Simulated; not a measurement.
We consider CsCl-type SrO (model structure), described by PBE (PAW).

Settings: plane-wave cutoff 500 eV, 14×14×14 k mesh, Fermi–Dirac smearing 0.05 eV, scalar-relativistic PAW data made under PBE.

Cell (relaxed at this level):

```cif
data_OSr
_chemical_formula_sum 'Sr1 O1'
_space_group_name_H-M_alt 'P 1'
_space_group_IT_number 1
_cell_length_a 3.13315
_cell_length_b 3.13315
_cell_length_c 3.13315
_cell_angle_alpha 90.000
_cell_angle_beta 90.000
_cell_angle_gamma 90.000
loop_
_space_group_symop_operation_xyz
  'x, y, z'
loop_
_atom_site_label
_atom_site_type_symbol
_atom_site_fract_x
_atom_site_fract_y
_atom_site_fract_z
_atom_site_occupancy
Sr1 Sr 0.00000 0.00000 0.00000 1
O1 O 0.50000 0.50000 0.50000 1
```

Problem. What does this level give for the band gap?

Solution. 
band gap: 2.81 eV (on the SCF k mesh)

Note: the relaxation could raise the start's symmetry but not lower it, so the cell can be a saddle point.

Spin–orbit coupling is not included.

The computed numbers hold no vibrational or temperature effects.

Computing time: around 12 core-seconds (rough).

A model structure was made by putting elements into a prototype or built by hand; it is no filed structure, need not be a known phase, and can be a saddle point held by its symmetry.
